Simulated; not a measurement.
Worked energetics: rutile SnO2(110)

System: rutile SnO2(110), 3 trilayers in a 6.8 x 9.7 Å surface cell, sampled on 2x2x1. All values below come from PBE-D3(BJ) (plane waves to 420 eV, PAW). The slab states were run without spin polarisation. No spin-orbit coupling. Saddle heights at 0 K without zero-point terms (NEB or saddle search) between ends relaxed from single starting guesses; cell and mesh not converged. A partial Hessian shows a single imaginary mode at the top, within the atoms moved.

Elementary step: CH4 dissociates at its C-H bond, C on Sn and H on O (to an O site 3.7 Å from the first).

The adsorption energy of CH4 at the start, against the free CH4 and the surface before it arrives, is -0.36 eV.

Total energies of the cell in eV (only differences have meaning):

```
state               energy (eV)
------------------  -----------
start               -129178.308
top of the barrier  -129177.767
end                 -129179.119
```

Task: Work out the barrier, the reaction energy, the back barrier, whether reaction or desorption wins, the rate at 673 K and the temperature at which it reaches one per second, for an assumed prefactor of 1e13 per second.

Result: Barrier = -129177.767 - (-129178.308) = 0.54 eV. Reaction energy = -129179.119 - (-129178.308) = -0.81 eV. Back barrier = -129177.767 - (-129179.119) = 1.35 eV.
Against the free CH4 and the slab the top lies at adsorption energy + barrier = -0.36 + 0.54 = +0.18 eV, above the separated reactants, so on energy alone an adsorbed molecule leaves more readily than it reacts.
With equal prefactors, reaction over desorption at 673 K = exp((0.36 - 0.54) / 0.0580) = about 10^-1.3; desorption usually has the larger prefactor, which lowers this ratio.
With an assumed prefactor of 1e13 per second, the rate at 673 K (kT = 0.0580 eV) is 1e13 x exp(-0.54 / 0.0580) = about 10^9.0 per second, and it reaches one per second at T = 0.54 / (8.617e-5 x ln 1e13) = about 210 K. This rate is for a molecule that stays adsorbed; most leave first. A hydrogen atom moves in this step, so zero-point energy and tunnelling, left out here, usually make it faster, above all at low temperature.
